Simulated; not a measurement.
Base system: MgO in the rock salt structure (space group Fm-3m, No. 225; a = 4.2141 Å).

Level of theory: Kohn–Sham DFT with the PBEsol functional, run with PAW and 420 eV plane waves, no spin-orbit coupling.

Its conduction minimum is a single valley at Γ with mass 0.34 mₑ.

The change: 0.374 electrons added to each cell, a density of 2.0×10^22 cm⁻³, with a uniform compensating background at fixed cell and a 300 K Fermi–Dirac width.

Q: Where would a parabolic band put the Fermi level, and where does the calculation put it?

A: k_F = (3π²n)^(1/3) = 0.840 Å⁻¹, so ħ²k_F²/2m = 7.9 eV above the band edge at zero temperature. The calculation gives 3.35 eV (to 0.05 eV): the band is strongly non-parabolic or higher valleys fill at this density.

Carriers are added with a uniform compensating background; total energy and stress of such cells depend on the potential's zero and are not compared; many-body gap narrowing is missing at this level. Band values are those at the edges of the band gap. Effective masses come from finite differences of ±0.01 Å⁻¹. No phonon test of stability was made.
